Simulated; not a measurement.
The reference is Ti (space group P6/mmm, No. 191; a = 4.581 Å, c = 2.832 Å; a cell from a computed database, its experimental status unchecked; relaxed with 0.1 eV smearing). Axes: x lies along a and z along c of the hexagonal cell.

Method: PBE, no SOC, earlier PAW set.

Now apply this change: the cell is stretched by 1.30 % along y with no lateral relaxation; the atoms relax in the strained cell.

Predict the stress tensor and what it implies for the stiffness.

Stress of the strained cell less that of the base (GPa, compression positive):
```
   -1.0     0.0     0.0
    0.0    -2.4     0.0
    0.0     0.0    -0.7
```

Then −Δσ_ii/ε with ε = 0.0130 gives secant stiffness values (nonlinear terms included at this strain): C22 ≈ 187 GPa, C12 ≈ 80 GPa and C23 ≈ 50 GPa.

Stability against distortions was not tested. The final runs are not spin-polarised. This is not the structure that Ti has at room temperature and ambient pressure.
